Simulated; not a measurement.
Start of a relaxation of BaZr(S,Se)3 alloy cell Ba2Zr2S3Se3 (GdFeO3-type perovskite start), prepared with a machine-learned potential:

```
CELL_PARAMETERS angstrom
     -0.00363     0.00451     7.25313
      7.37007    -0.00398    -0.00368
     -0.00560    10.31348     0.00642
ATOMIC_POSITIONS crystal
  Ba 0.00473 0.05273 0.26025
  Ba 0.99527 0.94727 0.73975
  Ba 0.52697 0.43432 0.75829
  Ba 0.47302 0.56568 0.24171
  Zr 0.50000 0.00000 0.00000
  Zr 0.00000 0.50000 0.00000
  Zr 0.00000 0.50000 0.50000
  Zr 0.50000 0.00000 0.50000
  S  0.57019 0.98461 0.24979
  S  0.42981 0.01539 0.75021
  Se 0.08184 0.50984 0.75000
  Se 0.91816 0.49016 0.25000
  Se 0.80094 0.19946 0.96278
  Se 0.19906 0.80054 0.03722
  S  0.29775 0.29164 0.03687
  S  0.70225 0.70836 0.96313
  Se 0.70247 0.70591 0.54123
  Se 0.29753 0.29409 0.45877
  S  0.20674 0.79568 0.46508
  S  0.79327 0.20432 0.53492
```

All values below come from PBE (plane waves to 420 eV, PAW). Scalar-relativistic, without spin–orbit coupling. Its k-point mesh 3×3×2, Fermi–Dirac width 0.01 eV.

Held fixed: nothing of the cell; free forces relaxed under 0.03 eV/Å.

Question: What does it relax into, and how much energy is released?

Answer: The energy falls by 0.091 eV, and the end has space group P-1.

```
CELL_PARAMETERS angstrom
      0.00098     0.01764     7.15360
      7.35054    -0.00768     0.00104
     -0.01077    10.26891     0.02502
ATOMIC_POSITIONS crystal
  Ba 0.00271 0.05312 0.26071
  Ba 0.99729 0.94688 0.73929
  Ba 0.52496 0.43265 0.75916
  Ba 0.47504 0.56735 0.24084
  Zr 0.50000 0.00000 0.00000
  Zr 0.00000 0.50000 0.00000
  Zr 0.00000 0.50000 0.50000
  Zr 0.50000 0.00000 0.50000
  S  0.56408 0.98930 0.24988
  S  0.43592 0.01070 0.75012
  Se 0.07649 0.50271 0.74961
  Se 0.92351 0.49729 0.25039
  Se 0.80281 0.19876 0.96498
  Se 0.19719 0.80124 0.03502
  S  0.29380 0.29234 0.03583
  S  0.70620 0.70766 0.96417
  Se 0.70173 0.70413 0.53956
  Se 0.29827 0.29587 0.46044
  S  0.20781 0.79300 0.46551
  S  0.79219 0.20700 0.53449
```
